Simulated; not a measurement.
Unnamed-code run on CoAl (P4mm, 2 atoms in the cell): self-consistent single point

Method: PBEsol, PAW files made with PBE (plane waves; the unnamed code).

The input file:

Unnamed-code input:
```yaml
# CoAl
crystal:
  lattice:
    - [2.85142000, 0.00000000, 0.00000000]
    - [0.00000000, 2.85142000, 0.00000000]
    - [0.00000000, 0.00000000, 2.85142000]
  atoms:
    - { symbol: Al, position: [0.50000000, 0.50000000, 0.51753500] }
    - { symbol: Co, position: [0.00000000, 0.00000000, 0.00000000] }
basis:
  ecutwfc: 420.0 eV
kpoints:
  mp_grid:
    grid: [12, 12, 12]
hamiltonian:
  xc: pbesol
  pseudopotentials:
    paw: { folder: ./paw }
    kind: paw
scf:
  occupations:
    method: gaussian
    width: 0.1 eV
output:
  forces: true
  eigenvalues: true
  stress: true
```

The program printed (abridged):

```
WARN dft: RAYON_NUM_THREADS=1 ignored (pool sized by the plan → 1); use --threads N
Pseudopotentials: kind: paw
Pseudopotential: Al, paw, valence charge 3
Pseudopotential: Co, paw, valence charge 17
Crystal: 2 atoms, lattice volume = 23.184 Å³
Basis set: ecut = 420 eV, 461 PW (Γ), exchange–correlation on 40×40×40 points (8 copies of the dense FFT grid, shifted against one another)
Bands: 14, of which v1, the nominal top of the filled ones, is band 10 counted from 1 (9 counted from 0)
Symmetry: 8 space group operations
Space group: P4mm (ITA 99), of the structure as read, at distance tolerance 2.9e-5 Å
k-points: 196 of 1728 (time reversal used)
PAW frozen core: Al, regenerated for the run's functional, and the local potential with it
PAW frozen core: Co, regenerated for the run's functional, and the local potential with it
Initial density: superposition of atomic densities (chi_scale 0.1, normalization cell, long waves kept (reshape's long-wave potential 0.00 eV rms))
Initial wavefunctions: pseudopotential atomic-orbital guess
Eigensolver: davidson
Functional: x = pbesol(κ = 0.804, μ = 0.12345679012345678), c = pbesol(β = 0.046)
SCF iter   1: F=—  HF=-5618.992819 eV  |F-HF|=—  |Δ(HF+E_count)|=         —  Δρ=7.52e-2  dr2=1.13e0  ethr=3.10e-3  ⟨swp⟩=4.1  Hψ=12615  notcnv=0
all-band conjugate gradients solve this SCF's bands
preconditioner: auto → none
SCF iter   2: F=—  HF=-5618.976738 eV  |F-HF|=—  |Δ(HF+E_count)|=   1.61e-2  Δρ=7.89e-2  dr2=1.28e0  ethr=3.10e-3  ⟨swp⟩=1.0  Hψ=4312  notcnv=0
SCF iter   3: F=—  HF=-5618.767813 eV  |F-HF|=—  |Δ(HF+E_count)|=   2.09e-1  Δρ=1.58e-2  dr2=4.91e-2  ethr=3.10e-3  ⟨swp⟩=2.2  Hψ=3853  notcnv=0
SCF iter   4: F=—  HF=-5618.760866 eV  |F-HF|=—  |Δ(HF+E_count)|=   6.95e-3  Δρ=5.24e-3  dr2=5.40e-3  ethr=2.46e-4  ⟨swp⟩=1.1  Hψ=4196  notcnv=0  defer=10
SCF iter   5: F=—  HF=-5618.759624 eV  |F-HF|=—  |Δ(HF+E_count)|=   1.24e-3  Δρ=6.90e-4  dr2=7.16e-5  ethr=2.70e-5  ⟨swp⟩=1.8  Hψ=3221  notcnv=0  defer=10
SCF iter   6: F=—  HF=-5618.759617 eV  |F-HF|=—  |Δ(HF+E_count)|=   7.05e-6  Δρ=7.69e-5  dr2=8.75e-7  ethr=3.58e-7  ⟨swp⟩=1.9  Hψ=3521  notcnv=0  defer=10
SCF iter   7: F=-5618.759617 eV  HF=-5618.759617 eV  |F-HF|=2.15e-8  |Δ(HF+E_count)|=   5.25e-7  Δρ=1.06e-5  dr2=2.07e-8  ethr=5.00e-10  ⟨swp⟩=5.3  Hψ=12696  notcnv=0
SCF 1 converged in 7 iterations: F = -5618.759617 eV  dr2 = 2.07e-8
SCF converged after 7 iterations
Free energy (F): -5618.759617 eV
Harris-Foulkes:  -5618.759617 eV  (|F-HF|=2.15e-8)
Internal energy: -5618.755150 eV  (E = F + TS)
E sigma→0 (E₀):  -5618.757383 eV
Entropy (-TS):   -0.004467 eV (-2.233 meV/atom)
Fermi energy:    14.318944 eV
--- Per-component energies (eV) ---
  E_band       = -285.735076
  E_kinetic    = 321.980889
  E_local      = -3495.108027  (includes V_loc(G=0)·N_el)
  E_nonlocal   = 449.938987
  E_hartree    = 1577.171240
  E_xc         = -131.188402
  E_vxc        = -150.509839  (∫ρ·V_xc dr)
  E_paw        = -2000.464102  (= ΣΔE_a)
  E_vpaw       = -566.369290  (= ΣTr[D̂ρ^β])
  E_aug_tail   = -0.000050  (compensation charges beyond the density's cutoff)
  E_ewald      = -2341.293243
  E_core_change = 0.207559  (= ΣΔE_core)
  E_smearing   = -0.004467  (= −TS)
  E_closure    = 0.000000  (closes the sum)
  Σ components = -5618.759617   (vs F -5618.759617, Δ=0.00e0)
--- Forces (eV/Å), atoms counted from 1 ---
  atom   1  Al     0.00000000     0.00000000    -0.35126513
  atom   2  Co    -0.00000000     0.00000000     0.35126890
  max |Σ_I F_I| component: 3.77e-6 eV/Å
--- Stress (GPa, compression-positive) ---
       -5.310345       0.000000       0.000000
        0.000000      -5.310345       0.000000
        0.000000       0.000000      -5.438517
  P = ⅓ Tr σ = -5.3531 GPa (-53.531 kbar)
  The stress holds the Pulay correction. Without it, at fixed plane waves, as pw.x and ABINIT print it: P = -5.4245 GPa
--- Band table (eV; the first three rows and the last of 196) ---
  k-point 0: bands = ["-80.1122", "-43.5475", "-43.5475", "-43.5460", "3.2353", "11.3198", "11.3229", "13.4986", "13.5014", "13.5014", "20.2428", "20.2428", "20.2433", "23.0312"]
  k-point 1: bands = ["-80.1120", "-43.5489", "-43.5473", "-43.5473", "3.3668", "11.3092", "11.3562", "13.4301", "13.4301", "13.5061", "19.0848", "20.4262", "20.4262", "23.0133"]
  k-point 2: bands = ["-80.1115", "-43.5568", "-43.5467", "-43.5467", "3.7583", "11.2154", "11.4576", "13.2465", "13.2465", "13.5268", "17.3055", "20.9475", "20.9475", "22.9610"]
  k-point 195: bands = ["-80.1033", "-43.5821", "-43.5821", "-43.5806", "10.3792", "10.3827", "10.3827", "14.1013", "14.1027", "16.6391", "16.6391", "16.6499", "18.4002", "19.6844"]
```

The run converged in 7 iterations.

The starting cell has typed, rounded lattice constants, without a prior relaxation at this level. Its lattice was rescaled by up to half a per cent. One atom was moved a little off its site on purpose. Spin polarisation is off. With a pressure of about -5 GPa the cell is away from its equilibrium volume at this level. The unnamed code's pressure includes its estimate of the finite-basis (Pulay) stress.
